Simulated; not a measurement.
Start of a relaxation of rock-salt ZrN (1 1 1) on cubic SrTiO3 (1 1 1) (film strained to the substrate, started from cuts of the bulks and a machine-learned relaxation; slabs Sr5Ti6O15 and N12Zr12, which can lie off the formulas), prepared with a machine-learned potential:

```yaml
crystal:
  lattice:
    - [5.56747, 0.00000, -0.00372]
    - [2.78373, 4.82157, -0.01277]
    - [2.07136, 1.95106, 24.87301]
  atoms:
    - { symbol: Sr, position: [0.59279, 0.71998, 0.10844] }
    - { symbol: Ti, position: [0.26776, 0.40663, 0.06051] }
    - { symbol: O, position: [0.09808, 0.22419, 0.09895] }
    - { symbol: O, position: [0.09945, 0.71971, 0.09835] }
    - { symbol: O, position: [0.59365, 0.22291, 0.09752] }
    - { symbol: Sr, position: [0.24817, 0.34884, 0.19796] }
    - { symbol: Ti, position: [0.92096, 0.03883, 0.14569] }
    - { symbol: O, position: [0.74740, 0.85018, 0.18975] }
    - { symbol: O, position: [0.73748, 0.35613, 0.18950] }
    - { symbol: O, position: [0.24392, 0.85863, 0.19125] }
    - { symbol: Sr, position: [0.89881, 0.98306, 0.28533] }
    - { symbol: Ti, position: [0.57420, 0.66656, 0.24035] }
    - { symbol: O, position: [0.39387, 0.48891, 0.28340] }
    - { symbol: O, position: [0.41488, 0.97882, 0.28367] }
    - { symbol: O, position: [0.90534, 0.46810, 0.28037] }
    - { symbol: Sr, position: [0.55085, 0.61531, 0.37585] }
    - { symbol: Ti, position: [0.22169, 0.30043, 0.33448] }
    - { symbol: O, position: [0.05474, 0.10056, 0.37344] }
    - { symbol: O, position: [0.01315, 0.62293, 0.37289] }
    - { symbol: O, position: [0.53485, 0.14064, 0.37772] }
    - { symbol: Sr, position: [0.20723, 0.24485, 0.47449] }
    - { symbol: Ti, position: [0.87872, 0.93283, 0.42550] }
    - { symbol: O, position: [0.66493, 0.77316, 0.46769] }
    - { symbol: O, position: [0.73052, 0.25035, 0.46740] }
    - { symbol: O, position: [0.21311, 0.70727, 0.46116] }
    - { symbol: Ti, position: [0.53353, 0.56544, 0.51046] }
    - { symbol: N, position: [0.48966, 0.13666, 0.57207] }
    - { symbol: N, position: [0.21152, 0.76520, 0.57022] }
    - { symbol: N, position: [0.82284, 0.44397, 0.56864] }
    - { symbol: N, position: [0.49156, 0.75047, 0.67308] }
    - { symbol: N, position: [0.13877, 0.41765, 0.67334] }
    - { symbol: N, position: [0.82383, 0.06481, 0.67351] }
    - { symbol: N, position: [0.46323, 0.36882, 0.78215] }
    - { symbol: N, position: [0.12906, 0.03698, 0.78276] }
    - { symbol: N, position: [0.79645, 0.70404, 0.78273] }
    - { symbol: N, position: [0.44347, 0.99221, 0.89144] }
    - { symbol: N, position: [0.10856, 0.66428, 0.89103] }
    - { symbol: N, position: [0.78005, 0.32775, 0.89155] }
    - { symbol: Zr, position: [0.49436, 0.42507, 0.62298] }
    - { symbol: Zr, position: [0.16404, 0.09909, 0.61486] }
    - { symbol: Zr, position: [0.83119, 0.77310, 0.60652] }
    - { symbol: Zr, position: [0.47390, 0.05448, 0.72808] }
    - { symbol: Zr, position: [0.13892, 0.72496, 0.72808] }
    - { symbol: Zr, position: [0.80716, 0.39245, 0.72808] }
    - { symbol: Zr, position: [0.45290, 0.68274, 0.83664] }
    - { symbol: Zr, position: [0.12019, 0.34878, 0.83662] }
    - { symbol: Zr, position: [0.78684, 0.01652, 0.83664] }
    - { symbol: Zr, position: [0.43574, 0.30766, 0.94242] }
    - { symbol: Zr, position: [0.10268, 0.97288, 0.94379] }
    - { symbol: Zr, position: [0.77051, 0.63983, 0.94299] }
```

Method: PBE (plane waves to 420 eV, PAW). Spin–orbit coupling is left out; the runs are not spin-polarised. Its k-point mesh 6×6×1, Fermi–Dirac width 0.05 eV.

Held fixed: cell quantities a, b, gamma; free forces relaxed under 0.04 eV/Å.

Task: What does it relax into, and how much energy is released?

Result: The energy falls by 1.397 eV, and the end has space group P1.

```yaml
crystal:
  lattice:
    - [5.56604, -0.00062, -0.12614]
    - [2.78270, 4.82112, -0.10084]
    - [1.52335, 1.81110, 24.34071]
  atoms:
    - { symbol: Sr, position: [0.51862, 0.81781, 0.10059] }
    - { symbol: Ti, position: [0.18537, 0.49829, 0.05920] }
    - { symbol: O, position: [0.98140, 0.35652, 0.09026] }
    - { symbol: O, position: [0.05450, 0.82296, 0.09014] }
    - { symbol: O, position: [0.52049, 0.28391, 0.09011] }
    - { symbol: Sr, position: [0.18561, 0.45230, 0.19664] }
    - { symbol: Ti, position: [0.85191, 0.13626, 0.14518] }
    - { symbol: O, position: [0.70389, 0.93735, 0.18472] }
    - { symbol: O, position: [0.66612, 0.45529, 0.18485] }
    - { symbol: O, position: [0.18382, 0.97540, 0.18495] }
    - { symbol: Sr, position: [0.85248, 0.08827, 0.28873] }
    - { symbol: Ti, position: [0.51894, 0.77090, 0.24078] }
    - { symbol: O, position: [0.35619, 0.58706, 0.27999] }
    - { symbol: O, position: [0.34839, 0.09036, 0.28001] }
    - { symbol: O, position: [0.85146, 0.59524, 0.27991] }
    - { symbol: Sr, position: [0.51922, 0.72405, 0.38089] }
    - { symbol: Ti, position: [0.18583, 0.40553, 0.33680] }
    - { symbol: O, position: [0.99311, 0.25078, 0.37463] }
    - { symbol: O, position: [0.04316, 0.72678, 0.37466] }
    - { symbol: O, position: [0.51883, 0.20119, 0.37476] }
    - { symbol: Sr, position: [0.18597, 0.35805, 0.47877] }
    - { symbol: Ti, position: [0.85282, 0.04052, 0.43186] }
    - { symbol: O, position: [0.72588, 0.81338, 0.46692] }
    - { symbol: O, position: [0.63723, 0.37008, 0.46700] }
    - { symbol: O, position: [0.19406, 0.90218, 0.46691] }
    - { symbol: Ti, position: [0.51963, 0.67735, 0.52014] }
    - { symbol: N, position: [0.50977, 0.97155, 0.56929] }
    - { symbol: N, position: [0.21960, 0.65051, 0.56918] }
    - { symbol: N, position: [0.83027, 0.36067, 0.56922] }
    - { symbol: N, position: [0.51905, 0.62570, 0.67425] }
    - { symbol: N, position: [0.18627, 0.29318, 0.67252] }
    - { symbol: N, position: [0.85311, 0.95904, 0.67303] }
    - { symbol: N, position: [0.51878, 0.25516, 0.78336] }
    - { symbol: N, position: [0.18471, 0.92275, 0.78333] }
    - { symbol: N, position: [0.85420, 0.58929, 0.78335] }
    - { symbol: N, position: [0.51906, 0.88533, 0.89282] }
    - { symbol: N, position: [0.18584, 0.55210, 0.89240] }
    - { symbol: N, position: [0.85203, 0.21911, 0.89354] }
    - { symbol: Zr, position: [0.52216, 0.29758, 0.61662] }
    - { symbol: Zr, position: [0.17208, 0.98964, 0.61665] }
    - { symbol: Zr, position: [0.86401, 0.64808, 0.61657] }
    - { symbol: Zr, position: [0.52002, 0.94338, 0.72771] }
    - { symbol: Zr, position: [0.18300, 0.60817, 0.72778] }
    - { symbol: Zr, position: [0.85478, 0.27198, 0.72734] }
    - { symbol: Zr, position: [0.52099, 0.56922, 0.83812] }
    - { symbol: Zr, position: [0.18441, 0.23650, 0.83957] }
    - { symbol: Zr, position: [0.85204, 0.90522, 0.83978] }
    - { symbol: Zr, position: [0.51594, 0.20360, 0.94553] }
    - { symbol: Zr, position: [0.18745, 0.86416, 0.94544] }
    - { symbol: Zr, position: [0.85298, 0.53592, 0.94554] }
```
